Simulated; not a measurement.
## A computed series for KCl: response to strain

The reference is KCl in the rock salt structure (space group Fm-3m, No. 225).

```xyz
2
Lattice="0.0000 3.1214 3.1214 3.1214 0.0000 3.1214 3.1214 3.1214 0.0000" Properties=species:S:1:pos:R:3 pbc="T T T"
K      0.0000     0.0000     0.0000
Cl     3.1214     3.1214     3.1214
```

Cartesian axes are those of the cell as printed.

Strains are applied to the cell and any free atomic positions relax.

All numbers come from an electronic-structure code, PBEsol, PAW, cutoff 420 eV, spin-orbit coupling left out.

Notes on the quantities. energy relative to the base: free energy F.

```tsv
change	electron mass	band gap	volume per atom	energy relative to the base
base	0.43 mₑ (at Γ)	5.10 eV	30.41 Å³	0 meV/atom
uniaxial strain ε_zz = −3.00 %	0.45 mₑ along z, 0.42 mₑ across (at Γ)	(withheld)	29.50 Å³	+4.3 meV/atom
uniaxial strain ε_zz = −1.50 %	0.43 mₑ (at Γ)	5.14 eV	29.95 Å³	+1.0 meV/atom
uniaxial strain ε_zz = −1.00 %	0.43 mₑ (at Γ)	(withheld)	30.11 Å³	+0.4 meV/atom
uniaxial strain ε_zz = −0.50 %	0.43 mₑ (at Γ)	5.12 eV	30.26 Å³	+0.1 meV/atom
uniaxial strain ε_zz = +0.50 %	0.44 mₑ (at Γ)	(withheld)	30.56 Å³	+0.1 meV/atom
uniaxial strain ε_zz = +1.00 %	0.44 mₑ (at Γ)	5.07 eV	30.71 Å³	+0.4 meV/atom
uniaxial strain ε_zz = +2.00 %	–	5.03 eV	31.02 Å³	+1.5 meV/atom
uniaxial strain ε_zz = +2.50 %	0.42 mₑ along z, 0.45 mₑ across (at Γ)	5.02 eV	31.17 Å³	+2.2 meV/atom
uniaxial strain ε_zz = +3.00 %	0.42 mₑ along z, 0.45 mₑ across (at Γ)	5.00 eV	31.32 Å³	+3.1 meV/atom
```

Q: What belongs in the blanks?

A: 
- uniaxial strain ε_zz = −3.00 %, band gap: 5.18 eV
- uniaxial strain ε_zz = −1.00 %, band gap: 5.13 eV
- uniaxial strain ε_zz = +0.50 %, band gap: 5.09 eV

Effective masses come from finite differences of ±0.01 Å⁻¹. Stability against distortions was not tested.
